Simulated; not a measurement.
Start of a relaxation of (Si)12/(ZnS)8 zinc blende (110) superlattice on Si:

```
CELL_PARAMETERS angstrom
      3.86904     0.00000     0.00000
      0.00000     5.46735     0.00000
      0.00000     0.00000    38.59423
ATOMIC_POSITIONS crystal
  Si 0.00000 0.00000 0.00000
  Si 0.50000 0.25000 0.00000
  Si 0.50000 0.50000 0.05012
  Si 0.00000 0.75000 0.05012
  Si 0.00000 0.00000 0.10025
  Si 0.50000 0.25000 0.10025
  Si 0.50000 0.50000 0.15037
  Si 0.00000 0.75000 0.15037
  Si 0.00000 0.00000 0.20050
  Si 0.50000 0.25000 0.20050
  Si 0.50000 0.50000 0.25062
  Si 0.00000 0.75000 0.25062
  Si 0.00000 0.00000 0.30075
  Si 0.50000 0.25000 0.30075
  Si 0.50000 0.50000 0.35087
  Si 0.00000 0.75000 0.35087
  Si 0.00000 0.00000 0.40100
  Si 0.50000 0.25000 0.40100
  Si 0.50000 0.50000 0.45112
  Si 0.00000 0.75000 0.45112
  Si 0.00000 0.00000 0.50125
  Si 0.50000 0.25000 0.50125
  Si 0.50000 0.50000 0.55137
  Si 0.00000 0.75000 0.55137
  Zn 0.00000 0.00000 0.60134
  S  0.50000 0.25000 0.60134
  Zn 0.50000 0.50000 0.65115
  S  0.00000 0.75000 0.65115
  Zn 0.00000 0.00000 0.70097
  S  0.50000 0.25000 0.70097
  Zn 0.50000 0.50000 0.75078
  S  0.00000 0.75000 0.75078
  Zn 0.00000 0.00000 0.80059
  S  0.50000 0.25000 0.80059
  Zn 0.50000 0.50000 0.85040
  S  0.00000 0.75000 0.85040
  Zn 0.00000 0.00000 0.90022
  S  0.50000 0.25000 0.90022
  Zn 0.50000 0.50000 0.95003
  S  0.00000 0.75000 0.95003
```

These are PBE (plane waves to 420 eV, PAW) values and carry that method's errors. Scalar-relativistic, without spin–orbit coupling. Its k-point mesh 6×5×1, Fermi–Dirac width 0.01 eV.

Held fixed: cell quantities a, b, angles; free forces relaxed under 0.02 eV/Å.

What does it relax into, and how much energy is released?

The energy falls by 0.359 eV, and the end has space group Pmn2_1, which the start had and the run cannot lower.

```
CELL_PARAMETERS angstrom
      3.86904     0.00000     0.00000
      0.00000     5.46735     0.00000
      0.00000     0.00000    38.59425
ATOMIC_POSITIONS crystal
  Si 0.00000 0.98892 0.00105
  Si 0.50000 0.23547 0.99997
  Si 0.50000 0.47085 0.05097
  Si 0.00000 0.71997 0.04951
  Si 0.00000 0.97294 0.09976
  Si 0.50000 0.22255 0.10089
  Si 0.50000 0.47258 0.15080
  Si 0.00000 0.72239 0.15005
  Si 0.00000 0.97269 0.20025
  Si 0.50000 0.22254 0.20081
  Si 0.50000 0.47267 0.25086
  Si 0.00000 0.72253 0.25041
  Si 0.00000 0.97267 0.30051
  Si 0.50000 0.22253 0.30097
  Si 0.50000 0.47269 0.35112
  Si 0.00000 0.72254 0.35056
  Si 0.00000 0.97258 0.40057
  Si 0.50000 0.22239 0.40132
  Si 0.50000 0.47294 0.45161
  Si 0.00000 0.72255 0.45048
  Si 0.00000 0.97085 0.50040
  Si 0.50000 0.21997 0.50187
  Si 0.50000 0.48892 0.55032
  Si 0.00000 0.73547 0.55140
  Zn 0.00000 0.01086 0.59886
  S  0.50000 0.28264 0.60109
  Zn 0.50000 0.54705 0.65109
  S  0.00000 0.79285 0.65215
  Zn 0.00000 0.04364 0.70161
  S  0.50000 0.29200 0.70059
  Zn 0.50000 0.54313 0.75045
  S  0.00000 0.79175 0.75119
  Zn 0.00000 0.04313 0.80092
  S  0.50000 0.29175 0.80019
  Zn 0.50000 0.54364 0.84976
  S  0.00000 0.79200 0.85078
  Zn 0.00000 0.04705 0.90028
  S  0.50000 0.29285 0.89922
  Zn 0.50000 0.51086 0.95251
  S  0.00000 0.78264 0.95029
```
